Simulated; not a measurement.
Start of a relaxation of (MgO)7/(ZnO)3 wurtzite (11-20) superlattice on GaN (MgO held in this type, which need not be the stable form):

```yaml
crystal:
  lattice:
    - [5.57390, 0.00000, 0.00000]
    - [0.00000, 5.24372, 0.00000]
    - [0.00000, 0.00000, 16.58510]
  atoms:
    - { symbol: Mg, position: [0.00000, 0.00000, 0.00000] }
    - { symbol: O, position: [0.00000, 0.37600, 0.00000] }
    - { symbol: Mg, position: [0.66667, 0.50000, 0.00000] }
    - { symbol: O, position: [0.66667, 0.87600, 0.00000] }
    - { symbol: Mg, position: [0.50000, 0.00000, 0.09986] }
    - { symbol: O, position: [0.50000, 0.37600, 0.09986] }
    - { symbol: Mg, position: [0.16667, 0.50000, 0.09986] }
    - { symbol: O, position: [0.16667, 0.87600, 0.09986] }
    - { symbol: Mg, position: [0.00000, 0.00000, 0.19972] }
    - { symbol: O, position: [0.00000, 0.37600, 0.19972] }
    - { symbol: Mg, position: [0.66667, 0.50000, 0.19972] }
    - { symbol: O, position: [0.66667, 0.87600, 0.19972] }
    - { symbol: Mg, position: [0.50000, 0.00000, 0.29958] }
    - { symbol: O, position: [0.50000, 0.37600, 0.29958] }
    - { symbol: Mg, position: [0.16667, 0.50000, 0.29958] }
    - { symbol: O, position: [0.16667, 0.87600, 0.29958] }
    - { symbol: Mg, position: [0.00000, 0.00000, 0.39945] }
    - { symbol: O, position: [0.00000, 0.37600, 0.39945] }
    - { symbol: Mg, position: [0.66667, 0.50000, 0.39945] }
    - { symbol: O, position: [0.66667, 0.87600, 0.39945] }
    - { symbol: Mg, position: [0.50000, 0.00000, 0.49931] }
    - { symbol: O, position: [0.50000, 0.37600, 0.49931] }
    - { symbol: Mg, position: [0.16667, 0.50000, 0.49931] }
    - { symbol: O, position: [0.16667, 0.87600, 0.49931] }
    - { symbol: Mg, position: [0.00000, 0.00000, 0.59917] }
    - { symbol: O, position: [0.00000, 0.37600, 0.59917] }
    - { symbol: Mg, position: [0.66667, 0.50000, 0.59917] }
    - { symbol: O, position: [0.66667, 0.87600, 0.59917] }
    - { symbol: Zn, position: [0.50000, 0.00000, 0.69926] }
    - { symbol: O, position: [0.50000, 0.37600, 0.69926] }
    - { symbol: Zn, position: [0.16667, 0.50000, 0.69926] }
    - { symbol: O, position: [0.16667, 0.87600, 0.69926] }
    - { symbol: Zn, position: [0.00000, 0.00000, 0.79958] }
    - { symbol: O, position: [0.00000, 0.37600, 0.79958] }
    - { symbol: Zn, position: [0.66667, 0.50000, 0.79958] }
    - { symbol: O, position: [0.66667, 0.87600, 0.79958] }
    - { symbol: Zn, position: [0.50000, 0.00000, 0.89991] }
    - { symbol: O, position: [0.50000, 0.37600, 0.89991] }
    - { symbol: Zn, position: [0.16667, 0.50000, 0.89991] }
    - { symbol: O, position: [0.16667, 0.87600, 0.89991] }
```

These are PBE (plane waves to 420 eV, PAW) values and carry that method's errors. No spin–orbit coupling. Its k-point mesh 4×5×2, Fermi–Dirac width 0.01 eV.

Held fixed: cell quantities a, b, angles; free forces relaxed under 0.02 eV/Å.

**Question.** What does it relax into, and how much energy is released?

**Answer.** The energy falls by 0.147 eV, and the end has space group Pmc2_1, which the start had and the run cannot lower.

```yaml
crystal:
  lattice:
    - [5.57390, 0.00000, 0.00000]
    - [0.00000, 5.24372, 0.00000]
    - [0.00000, 0.00000, 16.62741]
  atoms:
    - { symbol: Mg, position: [0.00248, 0.99756, 0.99902] }
    - { symbol: O, position: [0.00107, 0.37808, 0.00072] }
    - { symbol: Mg, position: [0.66419, 0.49756, 0.99902] }
    - { symbol: O, position: [0.66559, 0.87808, 0.00072] }
    - { symbol: Mg, position: [0.50075, 0.99951, 0.09953] }
    - { symbol: O, position: [0.50355, 0.38160, 0.09941] }
    - { symbol: Mg, position: [0.16591, 0.49951, 0.09953] }
    - { symbol: O, position: [0.16312, 0.88160, 0.09941] }
    - { symbol: Mg, position: [0.00149, 0.99918, 0.19942] }
    - { symbol: O, position: [0.00361, 0.38212, 0.19951] }
    - { symbol: Mg, position: [0.66517, 0.49918, 0.19942] }
    - { symbol: O, position: [0.66306, 0.88212, 0.19951] }
    - { symbol: Mg, position: [0.50161, 0.99923, 0.29958] }
    - { symbol: O, position: [0.50356, 0.38223, 0.29958] }
    - { symbol: Mg, position: [0.16506, 0.49923, 0.29958] }
    - { symbol: O, position: [0.16310, 0.88223, 0.29958] }
    - { symbol: Mg, position: [0.00149, 0.99918, 0.39975] }
    - { symbol: O, position: [0.00361, 0.38212, 0.39966] }
    - { symbol: Mg, position: [0.66517, 0.49918, 0.39975] }
    - { symbol: O, position: [0.66306, 0.88212, 0.39966] }
    - { symbol: Mg, position: [0.50075, 0.99951, 0.49964] }
    - { symbol: O, position: [0.50355, 0.38160, 0.49976] }
    - { symbol: Mg, position: [0.16591, 0.49951, 0.49964] }
    - { symbol: O, position: [0.16312, 0.88160, 0.49976] }
    - { symbol: Mg, position: [0.00248, 0.99756, 0.60015] }
    - { symbol: O, position: [0.00107, 0.37808, 0.59844] }
    - { symbol: Mg, position: [0.66419, 0.49756, 0.60015] }
    - { symbol: O, position: [0.66559, 0.87808, 0.59844] }
    - { symbol: Zn, position: [0.50400, 0.99299, 0.69939] }
    - { symbol: O, position: [0.50278, 0.37571, 0.69890] }
    - { symbol: Zn, position: [0.16267, 0.49299, 0.69939] }
    - { symbol: O, position: [0.16389, 0.87571, 0.69890] }
    - { symbol: Zn, position: [0.00582, 0.99111, 0.79958] }
    - { symbol: O, position: [0.00190, 0.37394, 0.79958] }
    - { symbol: Zn, position: [0.66084, 0.49111, 0.79958] }
    - { symbol: O, position: [0.66477, 0.87394, 0.79958] }
    - { symbol: Zn, position: [0.50400, 0.99299, 0.89978] }
    - { symbol: O, position: [0.50278, 0.37571, 0.90027] }
    - { symbol: Zn, position: [0.16267, 0.49299, 0.89978] }
    - { symbol: O, position: [0.16389, 0.87571, 0.90027] }
```
